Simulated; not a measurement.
**Response to strain in HgTe**

Start from HgTe in the zinc blende structure (space group F-43m, No. 216; a = 6.651 Å).

Strains are applied to the cell and any free atomic positions relax.

All numbers come from PBE, PAW, 420 eV (no SOC), earlier PAW set.

| isotropic strain (%) | pressure (GPa) |
|---|---|
| -5.95 | 10.1 |
| -4.48 | 6.7 |
| -4.07 | ? |
| -1.3 | 1.5 |
| -0.25 | 0.3 |
| 0 | 0.0 |

Question: Fit P = P₀ − Bδ + Cδ² with δ = (1 + ε)³ − 1 to the rows shown and predict the withheld row.

Answer: Least squares on the printed values gives P₀ = 0.1 GPa, B = 28.7 GPa, C = 183 GPa (largest residual 0.1 GPa); this predicts 5.9 GPa, and the run gives 5.9 GPa, in agreement. B here is only a fit constant: a quadratic over so wide a range of compression puts it below the bulk modulus at zero pressure.

All rows keep the zinc blende structure, though real HgTe changes phase within this pressure range. Stability against distortions was not tested. The final runs are not spin-polarised.
